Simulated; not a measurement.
Take AlN in the zinc blende structure (space group F-43m, No. 216) as the base.

```xyz
2
Lattice="0.0000 2.1888 2.1888 2.1888 0.0000 2.1888 2.1888 2.1888 0.0000" Properties=species:S:1:pos:R:3 pbc="T T T"
Al     0.0000     0.0000     0.0000
N      1.0944     1.0944     1.0944
```

Levels (PAW): PBEsol (420 eV, no SOC); HSE06 (420 eV, without spin-orbit coupling).

Its gap is 3.19 eV with PBEsol and 4.55 eV with HSE06.

Modification: full substitution Al → Lu; the structure is relaxed again.

With PBEsol the gap becomes 2.16 eV.

### Question
If the HSE06 correction stayed the same, what would the HSE06 gap be, and what does the HSE06 run give?

### Answer
A rigid correction of +1.36 eV gives 3.52 eV. The HSE06 run gives 3.30 eV, so the correction itself changes by -0.22 eV.

Single points use the geometry relaxed with PBEsol. The hybrid gap comes from the SCF mesh plus the semilocal run's edge points and a few special points and is an upper bound. No phonon test of stability was made. As relaxed here, LuN is a hypothetical phase, not in the database extracts checked. This is not the structure that AlN has at room temperature and ambient pressure.
